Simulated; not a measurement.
Start from TiN in the rock salt structure (space group Fm-3m, No. 225; relaxed with 0.1 eV smearing).

```yaml
crystal:
  lattice:
    - [0.00000, 2.10222, 2.10222]
    - [2.10222, 0.00000, 2.10222]
    - [2.10222, 2.10222, 0.00000]
  atoms:
    - { symbol: N, position: [0.00000, 0.00000, 0.00000] }
    - { symbol: Ti, position: [0.50000, 0.50000, 0.50000] }
```

Cartesian axes are those of the cell as printed.

Level of theory: DFT with PBEsol, PAW potentials and a 420 eV plane-wave cutoff, no spin-orbit coupling, earlier PAW set.

Modification: uniaxial strain ε_xx = +3.85 %, all other strain components held at zero, atoms relaxed at fixed cell.

Task: Predict the stress tensor and what it implies for the stiffness.

Result: Stress of the strained cell less that of the base (GPa, compression positive):
```
  -19.7     0.0     0.0
    0.0    -4.5     0.0
    0.0     0.0    -4.5
```

Then −Δσ_ii/ε with ε = 0.0385 gives secant stiffness values (nonlinear terms included at this strain): C11 ≈ 511 GPa, C12 ≈ 118 GPa and C13 ≈ 118 GPa.

As a check, the harmonic strain energy −½ V₀ Δσ:ε is 22 meV/atom; the computed energy rise is 24 meV/atom.

Stability against distortions was not tested. All final runs are without spin polarisation.
